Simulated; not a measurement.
I on the 1x1 (110) surface of bcc Mo, one in a 1x1 cell, energies for each (7.1 Å²). Energies are against ½ I2(g), without zero-point or thermal terms; each row is named by its start. At this coverage the iodine atoms sit only 2.7 Å from their neighbours, about a bond length of I2 and far closer than in a normal iodine layer, so the energies hold strong repulsion within the layer and don't tell how a lone iodine atom binds to Mo.

The numbers are results of PBE (plane waves to 420 eV, PAW), not measurements.

Slab: 5 atoms with the iodine (4 Mo layers), 6.5 Å thick at the start under the adsorbate (thin: gaps and levels are the slab's own); k 12x12x1, smearing 0.1 eV, dipole-corrected; 2 atoms held, the rest relaxed; each run with such symmetry as its start has; no spin, no spin-orbit, no U, no dispersion correction.

A negative adsorption energy means that the adsorbate is more stable on the surface than in its reference. Starts that drift may end in the same place. Heights count from the host atoms within 0.3 Å of the top one.

```tsv
starting site	E_ads (eV)	height (Å)	nearest host atom (Å)	bonded to	Δ work function (eV)	lateral drift (Å)
top Mo	1.19	2.89	Mo 2.89	Mo	-1.70	0.0
hollow Mo-Mo-Mo	1.19	2.89	Mo 2.89	Mo	-1.70	1.7
bridge Mo-Mo (span 2.7 Å) (the adsorbate is not bonded to the surface)	1.35	4.08	Mo 4.30	none within bonding distance	-1.16	0.0
bridge Mo-Mo (span 3.2 Å) (the adsorbate is not bonded to the surface)	1.36	4.32	Mo 4.60	none within bonding distance	-1.19	0.0
```
